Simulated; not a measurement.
Starting structure for the (111)B surface of zinc-blende BP, P-terminated, OH on every top atom (bottom of the slab: 3 H on 4 bottom sites).

```yaml
crystal:
  lattice:
    - [6.43241, 0.00000, 0.00000]
    - [-3.21621, 5.57063, 0.00000]
    - [0.00000, 0.00000, 31.00000]
  atoms:
    - { symbol: B, position: [0.33333, 0.16667, 0.30225] }
    - { symbol: B, position: [0.83333, 0.16667, 0.30225] }
    - { symbol: B, position: [0.33333, 0.66667, 0.30225] }
    - { symbol: B, position: [0.83333, 0.66667, 0.30225] }
    - { symbol: P, position: [0.16667, 0.33333, 0.32343] }
    - { symbol: P, position: [0.66667, 0.33333, 0.32343] }
    - { symbol: P, position: [0.16667, 0.83333, 0.32343] }
    - { symbol: P, position: [0.66667, 0.83333, 0.32343] }
    - { symbol: B, position: [0.16667, 0.33333, 0.38696] }
    - { symbol: B, position: [0.66667, 0.33333, 0.38696] }
    - { symbol: B, position: [0.16667, 0.83333, 0.38696] }
    - { symbol: B, position: [0.66667, 0.83333, 0.38696] }
    - { symbol: P, position: [0.00000, 0.00000, 0.40814] }
    - { symbol: P, position: [0.50000, 0.00000, 0.40814] }
    - { symbol: P, position: [0.00000, 0.50000, 0.40814] }
    - { symbol: P, position: [0.50000, 0.50000, 0.40814] }
    - { symbol: B, position: [0.00000, 0.00000, 0.47167] }
    - { symbol: B, position: [0.50000, 0.00000, 0.47167] }
    - { symbol: B, position: [0.00000, 0.50000, 0.47167] }
    - { symbol: B, position: [0.50000, 0.50000, 0.47167] }
    - { symbol: P, position: [0.33333, 0.16667, 0.49285] }
    - { symbol: P, position: [0.83333, 0.16667, 0.49285] }
    - { symbol: P, position: [0.33333, 0.66667, 0.49285] }
    - { symbol: P, position: [0.83333, 0.66667, 0.49285] }
    - { symbol: B, position: [0.33333, 0.16667, 0.55638] }
    - { symbol: B, position: [0.83333, 0.16667, 0.55638] }
    - { symbol: B, position: [0.33333, 0.66667, 0.55638] }
    - { symbol: B, position: [0.83333, 0.66667, 0.55638] }
    - { symbol: P, position: [0.16667, 0.33333, 0.57756] }
    - { symbol: P, position: [0.66667, 0.33333, 0.57756] }
    - { symbol: P, position: [0.16667, 0.83333, 0.57756] }
    - { symbol: P, position: [0.66667, 0.83333, 0.57756] }
    - { symbol: B, position: [0.16667, 0.33333, 0.64109] }
    - { symbol: B, position: [0.66667, 0.33333, 0.64109] }
    - { symbol: B, position: [0.16667, 0.83333, 0.64109] }
    - { symbol: B, position: [0.66667, 0.83333, 0.64109] }
    - { symbol: P, position: [0.00000, 0.00000, 0.66227] }
    - { symbol: P, position: [0.50000, 0.00000, 0.66227] }
    - { symbol: P, position: [0.00000, 0.50000, 0.66227] }
    - { symbol: P, position: [0.50000, 0.50000, 0.66227] }
    - { symbol: H, position: [0.33333, 0.16667, 0.26322] }
    - { symbol: H, position: [0.83333, 0.16667, 0.26322] }
    - { symbol: H, position: [0.33333, 0.66667, 0.26322] }
    - { symbol: O, position: [0.00000, 0.00000, 0.71807] }
    - { symbol: H, position: [0.12126, 0.00000, 0.73678] }
    - { symbol: O, position: [0.50000, 0.00000, 0.71807] }
    - { symbol: H, position: [0.62126, 0.00000, 0.73678] }
    - { symbol: O, position: [0.00000, 0.50000, 0.71807] }
    - { symbol: H, position: [0.12126, 0.50000, 0.73678] }
    - { symbol: O, position: [0.50000, 0.50000, 0.71807] }
    - { symbol: H, position: [0.62126, 0.50000, 0.73678] }
```

Level of theory: PBE (plane waves to 420 eV, PAW).

Slab: 51 atoms, 14.7 Å thick at the start with caps and adatoms; k 4x4x1, smearing 0.025 eV, dipole-corrected; 8 atoms held, the rest relaxed; no symmetry held; spin-polarised, no spin-orbit, no U. Held atoms (counted from 1): 9, 10, 11, 12, 13, 14, 15, 16.

### Question
Which atoms move most when this structure relaxes, how far, and what energy is gained?

### Answer
the energy falls by 1.89 eV. The run ends with a moment of 0.0 μB a cell, a value that depends on the mesh. It is one candidate, not shown to be the stable structure of the face. Moves over a fifth of the largest (Å, atoms counted from 1):

```json
[
 {"atom": "H45", "Δx": "-0.38", "Δy": "0.75", "Δz": "-0.39"},
 {"atom": "H49", "Δx": "-0.37", "Δy": "0.75", "Δz": "-0.39"},
 {"atom": "B4", "Δx": "0.00", "Δy": "0.00", "Δz": "0.40"},
 {"atom": "H47", "Δx": "0.08", "Δy": "-0.03", "Δz": "-0.39"},
 {"atom": "H51", "Δx": "0.08", "Δy": "-0.03", "Δz": "-0.39"},
 {"atom": "O44", "Δx": "-0.15", "Δy": "0.02", "Δz": "-0.16"},
 {"atom": "O46", "Δx": "-0.05", "Δy": "-0.14", "Δz": "-0.16"},
 {"atom": "O50", "Δx": "-0.05", "Δy": "-0.14", "Δz": "-0.16"},
 {"atom": "O48", "Δx": "-0.15", "Δy": "0.02", "Δz": "-0.16"}
]
```

Path of the relaxation:

| step | E − E_final (eV) |
|---|---|
| 1 | 1.888 |
| 3 | 0.147 |
| 4 | 0.087 |
| 7 | 0.042 |
| 8 | 0.035 |
| 10 | 0.019 |
| 11 | 0.011 |
| 13 | 0.000 |
